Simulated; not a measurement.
**Co2Si (Pnma, No. 62)**

Calculation: PBEsol (plane waves, PAW).

Settings: plane-wave cutoff 520 eV, 12×16×8 k mesh (along a, b and c), Fermi–Dirac smearing 0.05 eV, spin-polarised with parallel moments, scalar-relativistic PAW data made under PBE.

Cell: measured lattice: a = 4.9180 Å, b = 3.7380 Å, c = 7.1090 Å, α = β = γ = 90.00°.

```
Item                                               Value
-----------------------------------------------  -------
band gap                                            none
magnetic moment (largest site, within a sphere)  0.47 μB
```

Note: the magnetic order was assumed, not searched for or taken from measurement; the published cell lies under more than 10 GPa of tension at this level (it would shrink if relaxed): another phase or state, or a fault of the cell, is possible; moments this small hang on the smearing and the k mesh, and in weak itinerant magnets such levels tend to give too much; the moments ended far under their starting size, a low-moment state that need not be the lowest; cell and atoms aren't relaxed at this level (largest force component 0.22 eV/Å, pressure -13.1 GPa).

Moments are spin moments.

Computed values are for the static lattice.

The program is a quantum-chemistry and plane-wave code.
